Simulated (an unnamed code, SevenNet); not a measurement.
**How the bulk modulus of antifluorite Rb2S moves with the method**

No measured value is used here.

| level (code) | value (GPa) | cell (Å³/atom) |
|---|---|---|
| SevenNet-0 | 15.3 | 40.13 |
| SevenNet-l3i5 | 14.9 | 40.52 |
| LDA (unnamed code) | ? | 35.48 |
| PBE (unnamed code) | ? | 40.05 |
| PBEsol (unnamed code) | 17.6 | 37.65 |
| r²SCAN (unnamed code) | 17.5 | 39.09 |
| HSE06 (unnamed code) | 16.9 | 39.28 |
| PBE0 (unnamed code) | 17.0 | 39.20 |

Problem. Complete the blanks.

Solution. 
- LDA (unnamed code), value (GPa): 20.8
- PBE (unnamed code), value (GPa): 15.7

Each level is taken at its own relaxed cell. Cutoffs and k meshes differ between the levels. The unnamed code's density-functional and Hartree–Fock values are scalar-relativistic unless marked +SOC, with PAW data made under PBE.

Machine-learned potentials (SevenNet-0, SevenNet-l3i5) are trained on DFT data: a solid inside that data is no test of them.
